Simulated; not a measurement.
Start of a relaxation of fcc Pb (0 0 1) on cubic ZrO2 (0 0 1) (film strained to the substrate, started from cuts of the bulks and a machine-learned relaxation; slabs O12Zr5 and Pb4, which can lie off the formulas), prepared with a machine-learned potential:

```yaml
crystal:
  lattice:
    - [3.61756, 0.00000, -0.01747]
    - [0.00000, 3.61756, 0.02030]
    - [-1.32388, 1.04121, 24.55326]
  atoms:
    - { symbol: O, position: [0.51990, 0.95233, 0.15207] }
    - { symbol: O, position: [0.01080, 0.45596, 0.13202] }
    - { symbol: O, position: [0.97054, 0.48335, 0.02667] }
    - { symbol: O, position: [0.47535, 0.97944, 0.04363] }
    - { symbol: O, position: [0.61624, 0.89946, 0.36928] }
    - { symbol: O, position: [0.10872, 0.40791, 0.34788] }
    - { symbol: O, position: [0.06812, 0.43315, 0.23945] }
    - { symbol: O, position: [0.57803, 0.92742, 0.26074] }
    - { symbol: O, position: [0.68481, 0.79617, 0.58212] }
    - { symbol: O, position: [0.17919, 0.29883, 0.56509] }
    - { symbol: O, position: [0.14055, 0.34912, 0.45662] }
    - { symbol: O, position: [0.64637, 0.83908, 0.47669] }
    - { symbol: Zr, position: [0.03539, 0.94883, 0.19619] }
    - { symbol: Zr, position: [0.49296, 0.46483, 0.08862] }
    - { symbol: Zr, position: [0.13498, 0.86111, 0.41252] }
    - { symbol: Zr, position: [0.59114, 0.41242, 0.30432] }
    - { symbol: Zr, position: [0.66077, 0.32383, 0.52007] }
    - { symbol: Pb, position: [0.67966, 0.00928, 0.76146] }
    - { symbol: Pb, position: [0.20378, 0.76010, 0.63041] }
    - { symbol: Pb, position: [0.93870, 0.99906, 0.97832] }
    - { symbol: Pb, position: [0.22856, 0.46655, 0.84955] }
```

The numbers are results of PBE (plane waves to 420 eV, PAW), not measurements. Spin–orbit coupling is left out; the runs are not spin-polarised. Its k-point mesh 9×9×1, Fermi–Dirac width 0.05 eV.

Held fixed: cell quantities a, b, gamma; free forces relaxed under 0.04 eV/Å.

Question: What does it relax into, and how much energy is released?

Answer: The energy falls by 0.178 eV, and the end has space group P1.

```yaml
crystal:
  lattice:
    - [3.61746, 0.00014, -0.03279]
    - [0.00017, 3.61735, 0.04460]
    - [-1.42390, 1.20154, 25.35638]
  atoms:
    - { symbol: O, position: [0.50244, 0.94841, 0.15877] }
    - { symbol: O, position: [0.99406, 0.45648, 0.14039] }
    - { symbol: O, position: [0.94803, 0.49806, 0.04041] }
    - { symbol: O, position: [0.45444, 0.99229, 0.05430] }
    - { symbol: O, position: [0.59926, 0.85763, 0.36640] }
    - { symbol: O, position: [0.08985, 0.36685, 0.34597] }
    - { symbol: O, position: [0.04099, 0.41221, 0.24253] }
    - { symbol: O, position: [0.55077, 0.90353, 0.26296] }
    - { symbol: O, position: [0.69256, 0.77231, 0.56852] }
    - { symbol: O, position: [0.18624, 0.27814, 0.55463] }
    - { symbol: O, position: [0.13833, 0.32232, 0.45016] }
    - { symbol: O, position: [0.64699, 0.81469, 0.46853] }
    - { symbol: Zr, position: [0.02158, 0.92936, 0.20089] }
    - { symbol: Zr, position: [0.47467, 0.47418, 0.09796] }
    - { symbol: Zr, position: [0.11809, 0.83982, 0.40804] }
    - { symbol: Zr, position: [0.57111, 0.38652, 0.30446] }
    - { symbol: Zr, position: [0.66633, 0.29699, 0.51096] }
    - { symbol: Pb, position: [0.79432, 0.14114, 0.75979] }
    - { symbol: Pb, position: [0.21450, 0.75228, 0.61651] }
    - { symbol: Pb, position: [0.92657, 0.01815, 0.99241] }
    - { symbol: Pb, position: [0.33346, 0.60687, 0.84914] }
```
